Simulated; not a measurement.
# WSe2: pressure series

Start from WSe2 (space group P6_3/mmc, No. 194; layered, stacked along the Cartesian z axis).

```yaml
crystal:
  lattice:
    - [3.23049, 0.00000, 0.00000]
    - [-1.61525, 2.79769, 0.00000]
    - [0.00000, 0.00000, 12.41108]
  atoms:
    - { symbol: W, position: [0.66667, 0.33333, 0.75000] }
    - { symbol: W, position: [0.33333, 0.66667, 0.25000] }
    - { symbol: Se, position: [0.66667, 0.33333, 0.38545] }
    - { symbol: Se, position: [0.33333, 0.66667, 0.88545] }
    - { symbol: Se, position: [0.33333, 0.66667, 0.61455] }
    - { symbol: Se, position: [0.66667, 0.33333, 0.11455] }
```

Cell and atoms are relaxed at each pressure.

Calculations: unnamed code, PBEsol-D3(BJ), PAW, cutoff 420 eV, no spin-orbit coupling.

Candidates:
(a) pressure 3 GPa
(b) pressure 0.7 GPa
(c) pressure 0.3 GPa
(d) pressure −2 GPa

Before the change:

* **c/a ratio**: 3.842

Q: Order them by c/a ratio, lowest first.

A: (a) pressure 3 GPa (3.800), (b) pressure 0.7 GPa (3.829), (c) pressure 0.3 GPa (3.836), (d) pressure −2 GPa (3.899)

Load acts through the strain it causes; cell and atoms are relaxed under it. No phonon test of stability was made.
